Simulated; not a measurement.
```yaml
crystal:
  lattice:
    - [5.64021, 0.00000, 0.00000]
    - [0.00000, 5.64021, 0.00000]
    - [0.00000, 0.00000, 5.64021]
  atoms:
    - { symbol: Cs, position: [0.00000, 0.00000, 0.00000] }
    - { symbol: Ca, position: [0.50000, 0.50000, 0.50000] }
    - { symbol: Br, position: [0.50000, 0.00000, 0.50000] }
    - { symbol: Br, position: [0.00000, 0.50000, 0.50000] }
    - { symbol: Br, position: [0.50000, 0.50000, 0.00000] }
```

The cell is a database entry relaxed within its symmetry; it need not be the phase found at ambient conditions.

**Question.** Is this relaxed cell dynamically stable according to harmonic phonons (finite displacements on a 4×4×4 mesh, PBEsol density-functional theory (plane waves, PAW), k mesh 4×4×4)? If not, where is the strongest instability?

**Answer.** No. The softest mode is 24i cm⁻¹ at q = (-0.500, -0.500, -0.500) in fractions of the reciprocal vectors of this cell, and 10 of the 64 wave vectors of the mesh carry a mode beyond 15i cm⁻¹.

The program is a code for electronic structure.
